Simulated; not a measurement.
Start of a relaxation of (Ru,Ir) alloy cell Ir7Ru (hexagonal close-packed start), prepared with a machine-learned potential:

```xyz
32
Lattice="1.3767 -7.1555 -4.4006 -1.3775 7.1560 -4.4016 6.8862 2.3851 4.4016" Properties=species:S:1:pos:R:3 pbc="T T T"
Ir     1.3772    -0.7969    -3.3006
Ir    -0.0089     1.5824    -3.2957
Ir     1.3767    -5.5687    -3.3029
Ir     2.7608     6.3625    -3.3000
Ru     2.7588     1.5898    -3.3000
Ir     2.7595     1.5913     1.1001
Ir     1.3803     3.9774    -3.2998
Ir     2.7658    -3.1807    -3.3022
Ir    -0.0001     6.3608    -3.3014
Ir     6.8795    -0.8030     1.1015
Ir     5.5022     1.6058     1.1083
Ru     4.1352     3.9709    -3.3262
Ir     4.1340     3.9715     1.1117
Ru     4.1292    -0.7911    -3.3019
Ir     5.5038     6.3566     1.0995
Ir     5.5032     1.5960    -3.3018
Ir     2.7644    -1.5843    -1.1062
Ir     1.3805     0.7973    -1.1070
Ir     1.3822     0.7975    -5.4936
Ir     4.1244     5.5548    -1.0990
Ir     4.1258     0.7939    -1.1124
Ir     4.1266     0.7960    -5.4879
Ir     2.7676     3.1800    -1.1178
Ir     4.1375    -3.9815    -1.0867
Ir     2.7628    -1.5839    -5.4950
Ir     0.0025     3.1778    -5.5017
Ir     6.8789     0.7962     3.3015
Ir     5.4959     3.1888    -1.1100
Ru     6.8779    -3.9694    -1.0763
Ir     5.5031    -1.5897    -1.1041
Ir     1.3775    -3.9806    -5.5007
Ir     6.8777     0.7951    -1.0988
```

All values below come from PBE (plane waves to 420 eV, PAW). Spin–orbit coupling is left out; the runs are not spin-polarised. Its k-point mesh 5×5×5, Fermi–Dirac width 0.05 eV.

Held fixed: nothing of the cell; free forces relaxed under 0.03 eV/Å.

Problem. What does it relax into, and how much energy is released?

Solution. The energy falls by 0.051 eV, and the end has space group P1.

```xyz
32
Lattice="1.3719 -7.1370 -4.4253 -1.3724 7.1366 -4.4249 6.8672 2.3803 4.4256" Properties=species:S:1:pos:R:3 pbc="T T T"
Ir     1.3881    -0.7857    -3.3174
Ir     0.0034     1.5827    -3.3075
Ir     1.3617    -5.5559    -3.3302
Ir     2.7545     6.3386    -3.3198
Ru     2.7542     1.5858    -3.3194
Ir     2.7487     1.5925     1.1071
Ir     1.3890     3.9605    -3.3204
Ir     2.7509    -3.1646    -3.3183
Ir     0.0029     6.3480    -3.3202
Ir     6.8642    -0.8010     1.1064
Ir     5.4924     1.5863     1.1183
Ru     4.1236     3.9568    -3.3291
Ir     4.1156     3.9668     1.1168
Ru     4.1190    -0.7862    -3.3177
Ir     5.4811     6.3411     1.1073
Ir     5.4766     1.5895    -3.3295
Ir     2.7512    -1.5833    -1.1170
Ir     1.3685     0.7983    -1.1166
Ir     1.3771     0.7981    -5.5191
Ir     4.1139     5.5484    -1.1063
Ir     4.1190     0.7961    -1.1287
Ir     4.1194     0.8003    -5.5080
Ir     2.7501     3.1707    -1.1297
Ir     4.1316    -3.9666    -1.0831
Ir     2.7489    -1.5827    -5.5214
Ir    -0.0007     3.1693    -5.5291
Ir     6.8612     0.8017     3.3225
Ir     5.4888     3.1731    -1.1165
Ru     6.8597    -3.9636    -1.0955
Ir     5.4912    -1.5957    -1.1052
Ir     1.3674    -3.9712    -5.5332
Ir     6.8662     0.7939    -1.1081
```
